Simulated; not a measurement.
Sc vacancy (V_Sc) in Al3Sc (Pm-3m) (start: the Sc site; 32-site cell, 5×5×5 Γ-centred sampling), Al-rich (Δμ(Sc) = -1.81 eV; only phases computed here count, gases as isolated molecules at 0 K). All values below come from PBE, PAW (plane waves to 420 eV). In charge state 0 (not spin-polarised) the formation energy is 0.56 eV. The crystal has 1.44 × 10^22 Sc sites per cm³.

### Question
Estimate the equilibrium concentration at 1300 K in the dilute limit, leaving out vibrational entropy and degeneracy.

### Answer
kT = 0.1120 eV; c = N exp(−E_f / kT) = 1.44 × 10^22 × exp(−5.0) ≈ 10 × 10^19 cm^-3. An error of 0.2 eV in E_f moves this by a factor of 6.
